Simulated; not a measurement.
## A computed series for CdGa2Te4: response to strain

Take CdGa2Te4 (space group I-4, No. 82; a = 6.1049 Å, c = 11.7879 Å) as the base. Axes: x, y, z lie along a, b, c of the conventional cell.

Strains are applied to the cell and any free atomic positions relax.

The values are results of PBEsol (plane waves to 420 eV, PAW, no spin-orbit coupling), not measurements.

Computed cases, in order: uniaxial strain ε_xx = −3.00 %; uniaxial strain ε_xx = −2.25 %; uniaxial strain ε_xx = −1.50 %; uniaxial strain ε_xx = −0.75 %; the unstrained base.

### Question
Between which two neighbouring cases does the gap turn between direct and indirect?

### Answer
Between uniaxial strain ε_xx = −0.75 % (1.09 eV, indirect, Γ → Y) and the unstrained base (1.13 eV, direct at Γ). The whole series: uniaxial strain ε_xx = −3.00 %: 0.93 eV, indirect, Γ → Y; uniaxial strain ε_xx = −2.25 %: 0.98 eV, indirect, Γ → Y; uniaxial strain ε_xx = −1.50 %: 1.04 eV, indirect, Γ → Y; uniaxial strain ε_xx = −0.75 %: 1.09 eV, indirect, Γ → Y; the unstrained base: 1.13 eV, direct at Γ.

With Te present, leaving out spin-orbit coupling can change the band edges. Stability against distortions was not tested. k-point labels follow each cell's own Brillouin zone.

The program is an electronic-structure code.
